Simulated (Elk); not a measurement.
Elk run on CaAs2Ru2 (I4/mmm, 5 atoms in the cell): self-consistent single point.

Method: LDA (PW92), all-electron FP-LAPW, Elk's shipped species files, LAPW+lo basis (Elk).

```
CELL_PARAMETERS angstrom
     -2.10539     2.10539     5.24089
      2.10539    -2.10539     5.24089
      2.10539     2.10539    -5.24089
ATOMIC_POSITIONS crystal
  Ca 0.00000 0.00000 0.00000
  As 0.36594 0.36594 0.00000
  As 0.63406 0.63406 0.00000
  Ru 0.25000 0.75000 0.50000
  Ru 0.75000 0.25000 0.50000
```

Reference input (self-consistent single point, DFT, PBEsol, all-electron FP-LAPW, Elk's shipped species files, LAPW+lo basis): xctype = 22; rgkmax = 7.5; stype = 3; swidth = 0.00367493 Ha; ngridk = 6 6 6; gmaxvr = 16 1/bohr; nxoapwlo = 1. This run's input differs from it in these lines:

```diff
@@ -4,3 +4,3 @@
 xctype
-  22
+  3
```

The program printed (abridged):

```
│ Self-consistent loop started │
│ Loop number : 1 │
 total energy                :     -14251.5080287
│ Loop number : 2 │
 total energy                :     -14252.0482357
RMS change in Kohn-Sham potential (target) :   0.1208807065     (  0.1000000000E-05)
Absolute change in total energy (target)   :   0.5402070268     (  0.1000000000E-03)
│ Loop number : 3 │
 total energy                :     -14252.5728944
RMS change in Kohn-Sham potential (target) :   0.1112533833     (  0.1000000000E-05)
Absolute change in total energy (target)   :   0.6597104235     (  0.1000000000E-03)
│ Loop number : 4 │
   [... lines left out ...]
Absolute change in total energy (target)   :   0.2679444351E-03 (  0.1000000000E-03)
│ Loop number : 15 │
 total energy                :     -14249.8750277
RMS change in Kohn-Sham potential (target) :   0.8204309316E-07 (  0.1000000000E-05)
Absolute change in total energy (target)   :   0.1561232857E-03 (  0.1000000000E-03)
│ Loop number : 16 │
 total energy                :     -14249.8750344
RMS change in Kohn-Sham potential (target) :   0.2900432811E-07 (  0.1000000000E-05)
Absolute change in total energy (target)   :   0.4573956721E-04 (  0.1000000000E-03)
Convergence targets achieved

│ Loop number : 17 │

Energies :
 Fermi                       :     0.326879930814
 total energy                :     -14249.8750389

Density of states at Fermi energy :    43.07605806
 (states/Hartree/unit cell)

Estimated indirect band gap :   0.1943892247E-02
 from k-point     14 to k-point     18
Estimated direct band gap   :   0.8827219202E-02
 at k-point     18

Charges :
 core                        :    102.0000000
 valence                     :    72.00000000
 interstitial                :    9.196656429
 muffin-tins (core leakage)
  species :    1 (Ca)
   atom    1                 :    18.15336399     (  0.1955950424E-07)
  species :    2 (As)
   atom    1                 :    30.98515621     (  0.5574956083E-03)
   atom    2                 :    30.98515621     (  0.5574956083E-03)
  species :    3 (Ru)
   atom    1                 :    42.33983358     (  0.2825293599E-06)
   atom    2                 :    42.33983358     (  0.2825293599E-06)
 total in muffin-tins        :    164.8033436
 total calculated charge     :    173.9970420
 total charge                :    174.0000000
 error                       :   0.2957970503E-02

│ Self-consistent loop stopped │
```

The run converged in 17 iterations. The count includes the last loop, which Elk runs after its targets are met. 

The starting cell comes from a database of computed structures (which also holds hypothetical and non-ambient phases and stackings), without a prior relaxation at this level. Its lattice was rescaled by a random factor within 2.5 % of one. Spin polarisation is off. Values depend on the basis (sphere radii, cutoffs, local orbitals), which need not be converged. The log's line on a gap gives a spacing of levels on this mesh, which the program prints for metals too.

Cost on one core of a shared machine: roughly 2 min.
